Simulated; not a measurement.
We consider AgCl (P2₁/m, No. 11, 4 atoms in the cell; start mp-570687; a measured phase of this formula has another space group), described by PBEsol (PAW).

Numerical settings: plane-wave cutoff 500 eV, 10×10×8 k mesh (along the axes of the cell as run), Fermi–Dirac smearing 0.05 eV, no spin polarisation, scalar-relativistic PAW data made under PBE.

Cell (relaxed at this level):

```cif
data_Ag2Cl2
_chemical_formula_sum 'Ag2 Cl2'
_space_group_name_H-M_alt 'P21/m'
_space_group_IT_number 11
_space_group_name_Hall '-P 2yb'
_cell_length_a 3.84618
_cell_length_b 3.84358
_cell_length_c 5.42311
_cell_angle_alpha 90.000
_cell_angle_beta 96.518
_cell_angle_gamma 90.000
loop_
_atom_site_label
_atom_site_type_symbol
_atom_site_symmetry_multiplicity
_atom_site_Wyckoff_symbol
_atom_site_fract_x
_atom_site_fract_y
_atom_site_fract_z
_atom_site_occupancy
Ag1 Ag 2 e 0.19625 0.25000 0.22267 1
Cl1 Cl 2 e 0.28807 0.25000 0.73629 1
```

**Question.** Estimate the band gap that the calculation returns.

**Answer.** 
- band gap: 0.68 eV (on the SCF k mesh)

Note: the relaxation could not lower the start's symmetry, so the cell can be a saddle point above a distorted one.

Spin–orbit coupling is not included.

Computed values are for the static lattice.

A start named mp-… is a Materials Project structure, which need not be a measured phase.
